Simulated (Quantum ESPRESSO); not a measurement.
Troubleshooting Quantum ESPRESSO: a failed run on SrSnPt (Pnma, 12 atoms in the cell). The aim is a self-consistent single point with DFT, PBEsol, plane waves, GBRV 1.5 ultrasoft (PBESOL) pseudopotentials.

Cell that was meant: a = 7.7034 Å, b = 4.7462 Å, c = 8.0204 Å, α = 90.00°, β = 90.00°, γ = 90.00°.

Part of the input:

```fortran
 ecutrho = 320
 occupations = 'smearing'
 smearing = 'marzari-vanderbilt'
/
&electrons
 conv_thr = 1e-10
 mixing_beta = 0.4
```

Output (repeated stretches shortened):

```
 %%%%%%%%%%%%%%%%%%%%%%%%%%%%%%%%%%%%%%%%%%%%%%%%%%%%%%%%%%%%%%%%%%%%%%%%%%%%%%
     Error in routine  set_occupations (1):
      smearing requires a value for gaussian broadening (degauss)
 %%%%%%%%%%%%%%%%%%%%%%%%%%%%%%%%%%%%%%%%%%%%%%%%%%%%%%%%%%%%%%%%%%%%%%%%%%%%%%

     stopping ...
```

From the messages shown, name the fault and mend the input.

The fault is smearing without a width. A smearing function needs a non-zero width. To fix it, give the width. The program stopped before any SCF iteration.

An input that runs soundly differs in these lines (not the only fix; some lines may just follow from the change or write a value another way):
```diff
+ degauss = 0.0099958
```

With that input, the run converged in 14 iterations: free energy E − TS -23930.2340 eV; Fermi level (on the code's own zero) 12.42 eV; pressure -2.55 GPa; largest force (vector length) 0.050 eV/Å (DFT, PBEsol, plane waves, GBRV 1.5 ultrasoft (PBESOL) pseudopotentials).

On the sound input: the starting cell comes from a database of computed structures (which also holds hypothetical and non-ambient phases and stackings), without a prior relaxation at this level. Spin polarisation is off.
